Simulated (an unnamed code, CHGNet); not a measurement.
# 1T (CdI2-type) PtTe₂, c axis length

Reference value: 5.221 Å (measured, temperature not stated, no zero-point or thermal correction; as tabulated in Pelayo et al. (2023), arXiv:2312.15371).

| level (code) | value (Å) | difference (%) |
|---|---|---|
| CHGNet 0.3.0 | 5.727 | +9.69 |
| LDA (unnamed code) | 5.094 | -2.43 |
| PBE (unnamed code) | 5.381 | +3.06 |
| PBE-D3(BJ) (unnamed code) | 5.093 | -2.45 |
| PBE0 (unnamed code) | 5.464 | +4.65 |

Leaving aside CHGNet 0.3.0 (doubt noted below): The reference's temperature isn't stated, so close values are not ranked against it. Off by more than 1.75 %, or 2.45 % on the side where a correction would as a rule narrow the miss (bounds picked here): PBE0 (+4.65 %), PBE (+3.06 %). PBE-D3(BJ) (-2.45 %) and LDA (-2.43 %) lie practically at the bound and can't be told apart by it.

The measured value isn't corrected to a static lattice, so vibrations enter the comparison.  Density-functional levels without +SOC have no spin–orbit coupling. CHGNet 0.3.0: the cell has another shape than the first-principles one, perhaps another minimum in the same group. LDA: LDA has no dispersion term either, though it tends to give short spacings of layers, chains or molecules. PBE: for a layered or molecular solid the relaxed cell lies over 5 % above the published volume, where the minimum can be shallow. PBE, PBE0: the cell comes from a level without a dispersion term, which matters for the spacing of layers, chains or molecules. Cutoffs and k meshes differ between the levels. The unnamed code's density-functional and Hartree–Fock values are scalar-relativistic unless marked +SOC, with PAW data made under PBE.

Machine-learned potentials (CHGNet 0.3.0) are trained on DFT data: a solid inside that data is no test of them.

Differences are worked out from the printed values.

The unnamed code is a first-principles code.
